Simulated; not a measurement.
# Response to strain in KTaO3

The parent structure is KTaO$_{3}$ in the cubic perovskite structure (space group Pm-3m, No. 221).

```
KTaO3
1.0
    4.02318     0.00000     0.00000
    0.00000     4.02318     0.00000
    0.00000     0.00000     4.02318
K Ta O
1 1 3
Direct
  0.00000   0.00000   0.00000
  0.50000   0.50000   0.50000
  0.00000   0.50000   0.50000
  0.50000   0.50000   0.00000
  0.50000   0.00000   0.50000
```

Cartesian axes are those of the cell as printed.

Strains are applied to the cell and any free atomic positions relax; under biaxial strain the out-of-plane vector relaxes too.

Calculations: plane-wave PAW DFT at the PBE level (unnamed code 420 eV), no SOC, earlier PAW set.

Candidates:
(a) isotropic strain −1.22 %
(b) isotropic strain +1.29 %
(c) biaxial strain −4.49 %, plane normal [111], relaxed out of plane

Before the change:

- Smallest direct gap = 2.81 eV

Problem. Order them by smallest direct gap, highest first.

Solution. (a) isotropic strain −1.22 % (2.88 eV), (b) isotropic strain +1.29 % (2.72 eV), (c) biaxial strain −4.49 %, plane normal [111], relaxed out of plane (2.58 eV)

Spin-orbit coupling, missing from the scalar runs, can matter with Ta. Whether these cells are dynamically stable was not tested.
